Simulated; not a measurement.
Unnamed-code run on Zn2InCuS4 (I-42m, 8 atoms in the cell): self-consistent single point.

Level of theory: PBE0, default PAW files made with PBE (plane waves; the unnamed code).

```xyz
8
Lattice="-2.7896 2.7896 5.5835 2.7896 -2.7896 5.5835 2.7896 2.7896 -5.5835" Properties=species:S:1:pos:R:3 pbc="T T T"
Zn     0.0000     2.7896     2.7917
Zn     2.7896     0.0000     2.7917
In     0.0000     0.0000     5.5835
Cu     0.0000     0.0000     0.0000
S      1.3155     1.3155     1.4360
S     -1.4741     1.4741     4.1475
S      1.4741     1.4741     7.0195
S      1.4741    -1.4741     4.1475
```

Reference input (self-consistent single point, DFT, PBE0, plane waves, default PAW files made with PBE): basis.ecutwfc = 420 eV; kpoints.mp_grid.grid = 3 3 3; hamiltonian.xc = pbe0; hamiltonian.pseudopotentials = {kind: paw} (the program's default PAW files); scf.occupations.method = gaussian; scf.occupations.width = 0.01 eV. This run's input differs from it in these lines:

Unnamed-code input:
```diff
@@ -17,3 +17,3 @@
 kpoints:
-  mp_grid: { grid: [3, 3, 3] }
+  mp_grid: { grid: [4, 4, 4] }
 hamiltonian:
```

Output (repeated stretches shortened):

```
   [... inner SCF lines left out ...]
SCF 1 stopped early in 5 iterations: F = -22474.495020 eV  dr2 = 5.06e-6
Functional: x = 0.75 pbe(κ = 0.804, μ = 0.2195149727645171) + 0.25 exact, c = pbe(β = 0.06672455060314922)
Exchange kernel: α = 0.2500, full range, Wigner–Seitz truncation, v(0) = 17212.6501 eV·Å³, q-mesh 4×4×4, nearest image of the exchange supercell L = 22.32 Å, …
SCF 2 stopped early in 8 iterations: F = -22480.466896 eV  dr2 = 1.33e-5
hybrid outer 1: dexx = +7.442e-2 eV, tail = 1.97e-4 eV
   [... lines left out ...]
hybrid outer 2: dexx = +5.015e-6 eV, tail = 1.27e-7 eV, Δε = 4.37e-3 eV (about 1.41e-4 eV left of the loop's levels), ΔF = 3.07e-3 eV/Å (tail 1.01e-3)
Exchange kernel: α = 0.2500, full range, Wigner–Seitz truncation, v(0) = 17212.6501 eV·Å³, q-mesh 4×4×4, nearest image of the exchange supercell L = 22.32 Å, …
SCF 4 converged in 3 iterations: F = -22480.465578 eV  dr2 = 3.47e-10
hybrid outer 3: dexx = +4.067e-9 eV, tail = 1.05e-9 eV, Δε = 1.62e-4 eV (about 2.32e-5 eV left of the loop's levels), ΔF = 1.28e-4 eV/Å (tail 7.70e-5)
hybrid SCF converged: 3 outer / 18 inner (+5 warm-up), last move |dexx| = 4.07e-9 eV, tail = 1.05e-9 eV
Stability not checked (fock_operator)
Free energy (F): -22480.465578 eV
Frozen-core exchange: fock
Internal energy: -22480.465578 eV  (E = F + TS)
E sigma→0 (E₀):  -22480.465578 eV
Fermi energy:    6.446251 eV
--- Forces (eV/Å), atoms counted from 1 ---
  atom   1  Zn     0.00000000     0.00000000     0.00000000
  atom   2  Zn     0.00000000    -0.00000000     0.00000000
  atom   3  In     0.00000000     0.00000000     0.00000000
  atom   4  Cu     0.00000000     0.00000000     0.00000000
   [... lines left out ...]
  atom   8  S     -0.28380896     0.28380896     0.06206719
--- Stress (GPa, compression-positive) ---
       -3.694305       0.000000       0.000000
        0.000000      -3.694305       0.000000
        0.000000       0.000000      -3.417243
  P = ⅓ Tr σ = -3.6020 GPa (-36.020 kbar)
  The stress holds the Pulay correction. Without it, at fixed plane waves, as pw.x and ABINIT print it: P = -3.6904 GPa
```

The run converged, with 23 iterations in all over 4 SCF loops. 

The starting cell comes from a database of computed structures (which also holds hypothetical and non-ambient phases and stackings), without a prior relaxation at this level. Its lattice was rescaled by a random factor within 2.5 % of one. With a pressure of about -4 GPa the cell is away from its equilibrium volume at this level. The unnamed code's pressure includes its estimate of the finite-basis (Pulay) stress.

These are the values that this program gave, and no reference.

Cost on one core of a shared machine: roughly 5 min.
